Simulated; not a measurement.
Start of a relaxation of GaN-ML on WSe2 (WSe2 trigonal-prismatic (1H); with Se of the lower layer towards Ga/N of the upper; GaN-ML a predicted or substrate-bound sheet, here free; layers strained to one cell):

```
CELL_PARAMETERS angstrom
      3.28548     0.00000     0.00000
     -1.64274     2.84531     0.00000
      0.00000     0.00000    24.71000
ATOMIC_POSITIONS crystal
  Se 0.66667 0.33333 0.36423
  W  0.33333 0.66667 0.43221
  Se 0.66667 0.33333 0.50020
  Ga 0.00000 0.00000 0.63577
  N  0.33333 0.66667 0.63577
```

Level of theory: PBE (plane waves to 420 eV, PAW). No spin–orbit coupling. Its k-point mesh 12×12×1, Fermi–Dirac width 0.01 eV. A dipole correction is on.

Without a dispersion term the force test is met over a range of spacings. Held fixed: the whole cell; free forces relaxed under 0.012 eV/Å.

What does it relax into, and how much energy is released?

The energy falls by 0.017 eV, and the end has space group P3m1, which the start had and the run cannot lower; the largest move of an atom within the cell is 0.323 Å (N5).

```
CELL_PARAMETERS angstrom
      3.28548     0.00000     0.00000
     -1.64274     2.84531     0.00000
      0.00000     0.00000    24.71000
ATOMIC_POSITIONS crystal
  Se 0.66667 0.33333 0.35512
  W  0.33333 0.66667 0.42356
  Se 0.66667 0.33333 0.49202
  Ga 0.00000 0.00000 0.64866
  N  0.33333 0.66667 0.64884
```
